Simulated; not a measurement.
Take TlBr in the CsCl type structure (space group Pm-3m, No. 221; a = 3.9145 Å) as the base. Axes: x, y, z lie along the cube axes.

All numbers come from Kohn–Sham DFT with the PBEsol functional, run with PAW and 420 eV plane waves, no spin-orbit coupling.

For the base:

The band gap is 1.59 eV.

Modification: a pure shear with ε_xy = ε_yx = 0.0171, atoms relaxed at fixed cell.

Question: What happens to the stress, band gap and energy relative to the base?

Answer: The stress (xx, yy, zz, yz, xz, xy; compression positive) is (0.04, 0.04, 0.05, 0.00, 0.00, -0.35) GPa; the band gap drops by 0.02 eV (1.59 eV → 1.57 eV); the energy rises by 1.1 meV/atom.

With Tl present, leaving out spin-orbit coupling can change the band edges. The cells carry an imposed strain or load. No phonon test of stability was made.
